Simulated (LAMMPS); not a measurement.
Molecular dynamics of a symmetric tilt boundary about [001] in Fe (bcc), boundary plane (310).

Method: classical MD, pair style eam/cd, file FeCr.cdeam; code LAMMPS.

Σ5, energy 0.99 J/m² at 0 K; heated in steps, 60 ps sampled at each, free outer surfaces; steps at which the grains lost their order are left out. The grains were set up as bcc, though real iron is fcc at the upper three temperatures below.

```
T (K)  disordered width (Å)  disordered share in the grains
-----  --------------------  ------------------------------
906                     1.0                            0.00
1268                    1.3                            0.00
1449             (withheld)                            0.00
1630             (withheld)                            0.01
```

Question: What belongs in the gaps?

Answer: 
- 1630, disordered width (Å): 5.9
- 1449, disordered width (Å): 2.2
